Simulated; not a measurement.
Defect migration in cubic BaZrO3: interstitial Na, charge state +1. These are PBE, PAW (plane waves to 420 eV) values and carry that method's errors.

60-site cell at the relaxed PBE lattice, the Γ point alone, smearing 0.01 eV, spin-restricted, no finite-size correction. No zero-point or tunnelling terms. Spin-orbit coupling is left out. The cubic host is soft against tilts of its octahedra, so the defect can set off distortions of the whole cell. The charge state is imposed; whether it is stable for some Fermi level was not computed. Sites that were not tried may lie lower. The start lies 0.25 eV above the lowest site run (PBE).

Barriers: single points on a 2×2×2 k-point mesh shifted by half a step at the bands' geometries (they differ from the bands' own by up to 0.09 eV, and are uncertain by about as much).

The step: a concerted move, in which Na travels most; the atom moves 3.00 Å along (-0.54, 0.46, 0.00) of the unit cell; the moving atom starts with neighbours Ba at 2.54, Ba at 2.58; O at 2.16, O at 2.18, 2 O at 2.20 Å and ends with Ba at 2.54, Ba at 2.58; O at 2.16, O at 2.18, O at 2.20, O at 2.21 Å.

Q: What migration barrier of this step does PBE, PAW give?

A: 0.98 eV, the same both ways. At the saddle the moving atom has neighbours Ba at 2.41; O at 1.99, O at 2.24, O at 2.26, O at 2.35 Å. The check of the saddle point's order was inconclusive.
